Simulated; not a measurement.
A calculation on SiO₂ (Fd-3m, No. 227, 6 atoms in the cell; start mp-8352; a measured phase of this formula has another space group) returned lattice constant a 7.462 Å, bulk modulus 146 GPa, cohesive energy 6.38 eV/atom.

Task: Which level of theory produced these numbers?
A) PBEsol
B) LDA
C) r²SCAN
D) PBE

Result: D, PBE

The others give: LDA 7.380 Å, 157 GPa, 7.40 eV/atom; r²SCAN 7.402 Å, 158 GPa, 6.45 eV/atom; PBEsol 7.431 Å, 150 GPa, 6.75 eV/atom.

Unless a cell is named, each level is at its own relaxed cell (LDA 16.75, PBE 17.31, PBEsol 17.10, r²SCAN 16.90 Å³/atom).

Caveats: the bulk modulus is −V dP/dV from two relaxed cells at ±2 % in volume (LDA, r²SCAN, PBEsol, PBE); the relaxation could not lower the start's symmetry, so the cell can be a saddle point above a distorted one (LDA, r²SCAN, PBEsol, PBE). The program's density-functional and Hartree–Fock values are scalar-relativistic unless marked +SOC, with PAW data made under PBE.

A start named mp-… is a Materials Project structure, which need not be a measured phase.
